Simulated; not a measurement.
## A computed series for HfO2: pressure series

Take HfO₂ in the rutile structure (space group P4_2/mnm, No. 136; a = 4.830 Å, c = 3.210 Å; a cell from a computed database, its experimental status unchecked) as the base.

Cell and atoms are relaxed at each pressure.

The values are results of PBEsol, PAW, 420 eV (scalar-relativistic without spin-orbit coupling), not measurements.

```json
[
 {"change": "base", "electron mass": "0.61 mₑ along c, 0.79 mₑ across (at Γ)", "lattice parameter a": "4.830 Å"},
 {"change": "pressure −2 GPa", "electron mass": "0.60 mₑ along c, 0.79 mₑ across (at Γ)", "lattice parameter a": "4.848 Å"},
 {"change": "pressure −1 GPa", "electron mass": "0.61 mₑ along c, 0.83 mₑ across (at Γ)", "lattice parameter a": "4.839 Å"},
 {"change": "pressure 0.3 GPa", "electron mass": "0.60 mₑ along c, 0.77 mₑ across (at Γ)", "lattice parameter a": "4.828 Å"},
 {"change": "pressure 0.7 GPa", "electron mass": "0.60 mₑ along c, 0.82 mₑ across (at Γ)", "lattice parameter a": "4.824 Å"},
 {"change": "pressure 1.5 GPa", "electron mass": "0.60 mₑ along c, 0.78 mₑ across (at Γ)", "lattice parameter a": "4.817 Å"},
 {"change": "pressure 3 GPa", "electron mass": "0.60 mₑ along c, 0.78 mₑ across (at Γ)", "lattice parameter a": "4.805 Å"},
 {"change": "pressure 5 GPa", "electron mass": "0.60 mₑ along c, 0.77 mₑ across (at Γ)", "lattice parameter a": "4.789 Å"},
 {"change": "pressure 7.5 GPa", "electron mass": "0.60 mₑ along c, 0.77 mₑ across (at Γ)", "lattice parameter a": "4.769 Å"},
 {"change": "pressure 10 GPa", "electron mass": "0.60 mₑ along c, 0.76 mₑ across (at Γ)", "lattice parameter a": "4.751 Å"}
]
```

Spin-orbit coupling, missing from the scalar runs, can matter with Hf. The levels and masses belong to the bands next to the band gap. Load acts through the strain it causes; cell and atoms are relaxed under it. Effective masses come from finite differences of ±0.01 Å⁻¹. The jumps of the mass across c between neighbouring pressures (0.77 to 0.83 mₑ) are numerical noise, not an effect of pressure, and are as large as any trend in it. Stability against distortions was not tested. Competing high-pressure phases were not computed. This is not the structure that HfO2 has at room temperature and ambient pressure.
